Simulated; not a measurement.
Functionals compared on a constructed model of the (0001) surface of hcp Ru, a pseudomorphic layer of Zn in the host's stacking (bottom of the slab: a bare face, its two planes held), in the program (plane waves, PAW). The structure was relaxed with PBE; the other rows are single points on it. Cutoff 420 eV.

Model: 7-atom slab, 13.1 Å thick at the start with caps and adatoms (thin: gaps and levels are the slab's own), 16x16x1 mesh, Fermi-Dirac 0.1 eV, dipole correction, 2 atoms held, the rest relaxed; held to the start's symmetry, so lower structures may exist; no spin, no spin-orbit, no U. In PBE it is, or lies within 0.01 eV a 1x1 cell of, the lowest of the 2 structures of its composition computed so far; subsurface sites and larger cells were not tried. These notes are the PBE run's.

```tsv
functional	work function of the top face (eV)	rough cost of the single point
PBE	4.51	–
RPBE	(withheld)	roughly 24 core-seconds
```

What belongs in the gaps?


- RPBE, work function of the top face (eV): 4.36

The program is a quantum-chemistry and plane-wave code.
